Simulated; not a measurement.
# Defect calculation: Si on the B site (broken-bond start) in zinc-blende BP

The numbers are results of PBE, PAW (plane waves to 420 eV), not measurements. Cell: 64 sites, 2×2×2; final energies on a 2×2×2 shifted mesh. Sites at the start: the B site; started 0.95 Å off site, one bond broken. Energies of charged states are corrected for periodic images (point charge plus alignment at distant sites). Dielectric constants: PBE linear response of the host. Host gap at this level: 1.25 eV. A cell of this size leaves errors of a few tenths of an eV. Levels are measured in PBE's own, too narrow, gap. Spin–orbit coupling is left out. Each state is the lowest found from its start.

Formation energies E_f are given with the Fermi level at the valence-band maximum. Chemical conditions: P-rich (Δμ(B) = -0.86 eV, Δμ(Si) = -0.45 eV, bounded by SiP2 (Pbam); only phases computed here count, gases as isolated molecules at 0 K). Reference phases: B: alpha boron, Si: silicon.

| charge | moment (μB) | largest move off a lattice site (Å) | image correction with alignment (eV) | E_f, P-rich (eV) |
|---|---|---|---|---|
| +1 | not spin-polarised | 0.20 | 0.36 | 0.98 |
| 0* | 1.0 | 0.21 | – | – |
| −1* | not spin-polarised | 0.23 | – | – |

* At this level the carrier isn't localised at the defect: at charge 0 electrons occupy the conduction band; at charge −1 electrons occupy the conduction band. Such a state is shallow or no state of the defect, and this cell gives it no level.

No other site or start that was run ended lower by more than 0.1 eV.

Flagged in the runs: a doubtful potential alignment.
